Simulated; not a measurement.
Results of r²SCAN (PAW) for antifluorite Rb2S.

Settings: plane-wave cutoff 500 eV, 10×10×10 k mesh, Fermi–Dirac smearing 0.05 eV, scalar-relativistic PAW data made under PBE.

Cell (relaxed at this level):

```xyz
3
Lattice="0.0000 3.8849 3.8849 3.8849 0.0000 3.8849 3.8849 3.8849 0.0000" Properties=species:S:1:pos:R:3 pbc="T T T"
Rb     1.9425     1.9425     1.9425
Rb     5.8274     5.8274     5.8274
S      0.0000     0.0000     0.0000
```

**Question.** Give the computed band gap.

**Answer.** 
* **band gap**: 2.36 eV (on the SCF k mesh)

Spin–orbit coupling is not included.

Computed values are for the static lattice.

Computing time: very roughly 80 core-seconds.
